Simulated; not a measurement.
# Cu on the 1x1 (100) surface of rock-salt TiC (cut with top plane C + Ti), one in a 1x1 cell, started at the site 'bridge C-Ti (span 2.2 Å)'

Host crystal: rock-salt TiC, a metal or without a clear band gap (PBE).

Method: PBE (plane waves to 420 eV, PAW).

Slab: 9 atoms, 6.6 Å thick at the start under the adsorbate (thin: gaps and levels are the slab's own); k 10x10x1, smearing 0.1 eV, dipole-corrected; 4 atoms held, the rest relaxed; symmetry of the start imposed; no spin, no spin-orbit, no U, no dispersion correction. At the end it is bonded to C + 4 Ti. In PBE it is, or lies within 0.03 eV of, the lowest of the starts that converged.

```
Quantity                                                                                                                                         Result
--------------------------------------------------------------------------------------  ---------------------------------------------------------------
adsorption energy against an atom of fcc Cu                                                                                                     0.72 eV
work function of the top face                                                                                                                   4.62 eV
change of the work function                                                                                                                     0.16 eV
change of the step from the bottom to the top vacuum level, against the clean slab                                                              0.14 eV
energy released by relaxation                                                                                                                   0.96 eV
height of the binding atom over the mean of the host atoms within 0.3 Å of the top one                                                          1.964 Å
nearest host atoms of the binding atom                                                                          C at 1.92 Å, Ti at 2.95 Å, Ti at 4.12 Å
largest move of a host atom                                                                                                                      0.03 Å
note                                                                                    in the relaxation the adsorbate left its starting site by 1.1 Å
cost                                                                                                              about 4 core-minutes (a rough figure)
```

A negative adsorption energy means that the adsorbate is more stable on the surface than in its reference.
